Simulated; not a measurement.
```
CELL_PARAMETERS angstrom
      9.47808     0.00000     0.00000
     -4.73904     8.20825     0.00000
      0.00000     0.00000    27.24000
ATOMIC_POSITIONS crystal
  S  0.22263 0.11173 0.33011
  S  0.22207 0.44495 0.33031
  S  0.22288 0.77793 0.33031
  S  0.55551 0.11102 0.33038
  S  0.55552 0.44449 0.33038
  S  0.55505 0.77712 0.33031
  S  0.88827 0.11090 0.33011
  S  0.88898 0.44448 0.33038
  S  0.88910 0.77737 0.33011
  W  0.11065 0.22239 0.38791
  W  0.11110 0.55595 0.38828
  W  0.11173 0.88935 0.38791
  W  0.44461 0.22243 0.38820
  W  0.44405 0.55515 0.38828
  W  0.44485 0.88890 0.38828
  W  0.77757 0.22218 0.38820
  W  0.77782 0.55539 0.38820
  W  0.77761 0.88827 0.38791
  S  0.22183 0.11176 0.44551
  S  0.22122 0.44408 0.44605
  S  0.22286 0.77878 0.44605
  S  0.55551 0.11108 0.44613
  S  0.55557 0.44449 0.44613
  S  0.55592 0.77714 0.44605
  S  0.88824 0.11007 0.44551
  S  0.88892 0.44443 0.44613
  S  0.88993 0.77817 0.44551
  S  0.95312 0.19129 0.56271
  S  0.09461 0.61856 0.56211
  S  0.23816 0.04688 0.56271
  S  0.38144 0.47605 0.56211
  S  0.52395 0.90539 0.56211
  S  0.66667 0.33333 0.56225
  S  0.80871 0.76184 0.56271
  Hf 0.19082 0.23825 0.61627
  Hf 0.33333 0.66667 0.61583
  Hf 0.47629 0.09522 0.61632
  Hf 0.61893 0.52371 0.61632
  Hf 0.76175 0.95257 0.61627
  Hf 0.90478 0.38107 0.61632
  Hf 0.04743 0.80918 0.61627
  S  0.00000 0.00000 0.67021
  S  0.14349 0.42922 0.67016
  S  0.28573 0.85651 0.67016
  S  0.42874 0.28585 0.67036
  S  0.57078 0.71427 0.67016
  S  0.71415 0.14290 0.67036
  S  0.85710 0.57126 0.67036
```

The numbers are results of PBE+D3(BJ) (plane waves to 420 eV, PAW), not measurements. Scalar-relativistic, without spin–orbit coupling; with elements this heavy it can move edges by tenths of an eV. Its k-point mesh 4×4×1, Fermi–Dirac width 0.01 eV. A dipole correction is on.

**Question.** Name the layers and their stacking, and give its binding, gap and band alignment.

**Answer.** HfS2 (√7×√7) on WS2 (3×3), twisted by 160.9° (WS2 trigonal-prismatic (1H); HfS2 octahedral (1T); layers strained to one cell).
| Property | Result |
|---|---|
| step of the vacuum level across the stack (top less bottom) | +0.09 eV |
| in-plane strain of HfS2 against the same sheet relaxed alone | -1.0 % |
| interaction energy of the frozen layers | -23.7 meV/Å² |
| interaction energy without the D3 term at this geometry | +5.0 meV/Å² |
| PBE gap over the mesh and listed points off it | 0.59 eV |
| valence and conduction edges under the vacuum level of the lower face | 5.69 and 5.10 eV |
| valence and conduction offsets, upper less lower, from the shift of the potential inside the sheets | -0.49 and -1.32 eV |
| pair of offsets from the separate layers' vacuum levels | -0.56 and -1.39 eV |
| alignment | type II (staggered) |
